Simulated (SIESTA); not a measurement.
## A short convergence ladder for Tl (P6_3/mmc, 2 atoms in the cell)

```xyz
2
Lattice="1.7248 -2.9875 0.0000 1.7248 2.9875 0.0000 0.0000 0.0000 5.5034" Properties=species:S:1:pos:R:3 pbc="T T T"
Tl     1.7248     0.9958     1.3759
Tl     1.7248    -0.9958     4.1276
```

Base method: GGA PBE, numerical atomic orbitals DZP, PseudoDojo PBE standard norm-conserving potentials (rewritten from UPF to PSML) run with SIESTA 5.4.2.

Base settings: XC.functional = GGA; XC.authors = PBE; potentials = PseudoDojo PBE standard; PAO.BasisSize = DZP; PAO.EnergyShift = 0.005 Ry; MeshCutoff = 400 Ry; kgrid.MonkhorstPack = 5 5 3; OccupationFunction = MP; OccupationMPOrder = 0; ElectronicTemperature = 0.1 eV.

Core times come from one kind of shared machine, to one figure; runs under 30 s give none.

**The force threshold of a relaxation**

On Tl (P-3m1, 2 atoms in the cell): one atom moved by 0.15 angstrom.

In this ladder: MD.TypeOfRun = FIRE; MD.Steps = 40.

The mesh stays at the base's, so the ladder's end is converged at best in this setting alone.

Only quantities that move along the ladder and can be compared are tabulated.

```tsv
MD.MaxForceTol	free energy less the last step's (meV/atom)	largest force left (eV/Å)	relaxation steps	core time / last (rough)
0.2 eV/Ang	0.82	0.1256	4	0.3
0.1 eV/Ang	0.12	0.0472	10	0.5
0.05 eV/Ang	0.12	0.0472	10	0.5
0.03 eV/Ang	0.00	0.0101	11	0.5
0.02 eV/Ang	0.00	0.0101	11	0.5
0.005 eV/Ang	0.00	0.0045	20	0.8
0.001 eV/Ang	0.00	0.0001	23	1
```

The largest force left falls along the ladder because the threshold demands it. The free energy no longer changes at the printed digits from 0.03 eV/Ang on.

Coarsest MD.MaxForceTol that holds the free energy within 0.1 meV/atom of the last step, with all finer ones: 0.03 eV/Ang; the step before is off by 0.12 meV/atom.

On the base run: the starting cell has typed, rounded lattice constants, without a prior relaxation at this level. Its lattice was rescaled by up to half a per cent. Values carry the incompleteness of an atom-centred basis. In the base run, with a pressure of about 4 GPa the cell is away from its equilibrium volume at this level. Without a gap this mesh is coarse (it stands for a supercell whose shortest vector is 17 Å).
